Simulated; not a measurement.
# BAs under load (space group Imm2): band-edge transport data

Input:

```
CELL_PARAMETERS angstrom
      0.01309     2.39651     2.37744
      2.39651     0.01309     2.37744
      2.40960     2.40960     0.00000
ATOMIC_POSITIONS crystal
  B  0.00050 0.00050 0.99950
  As 0.24950 0.24950 0.25050
```

Computed with r2SCAN with spin-orbit coupling, rigid bands (plane waves, PAW). Condition of this run: uniaxial stress along [110] of -3.2 GPa (compression positive) (the target of the relaxation). Geometry: cell and atoms relaxed with PBEsol, then loaded as said.

```json
{
 "band_gap": "1.18 eV",
 "electron conductivity mass (300 K, dilute)": "0.22 (x), 0.22 (y), 1.07 (z) mₑ",
 "hole conductivity mass (300 K, dilute)": "0.32 (x), 0.32 (y), 0.34 (z) mₑ",
 "effective density of states N_c (300 K)": "1.2e19 cm⁻³",
 "effective density of states N_v (300 K)": "4.9e18 cm⁻³",
 "density_of_states_mass_electrons": "0.60 mₑ",
 "density_of_states_mass_holes": "0.34 mₑ",
 "Seebeck coefficient, n-type 1e19 cm⁻³, 300 K": "-253 μV/K",
 "best n-type power factor at 300 K for τ = 10 fs (best axis; densities from 1e16 to 1e21 cm⁻³ tried, whether or not they can be reached)": "15.3 μW/(cm·K²) at 3e20 cm⁻³",
 "Seebeck coefficient, p-type 1e19 cm⁻³, 300 K": "219 μV/K",
 "best p-type power factor at 300 K for τ = 10 fs (best axis; densities from 1e16 to 1e21 cm⁻³ tried, whether or not they can be reached)": "8.0 μW/(cm·K²) at 3e20 cm⁻³"
}
```

Rigid bands; masses and Seebeck coefficients take one relaxation time τ for all states and one kind of carrier; polarons and phonon drag are left out. The masses are given along the cubic axes x, y and z. The conductivity tensor also has an xy part, so the directions [110] and [1-10] are not alike: in the dilute limit at 300 K, electrons are lighter along [110] than along [1-10], and holes heavier. Geometry: cell and atoms relaxed with PBEsol.
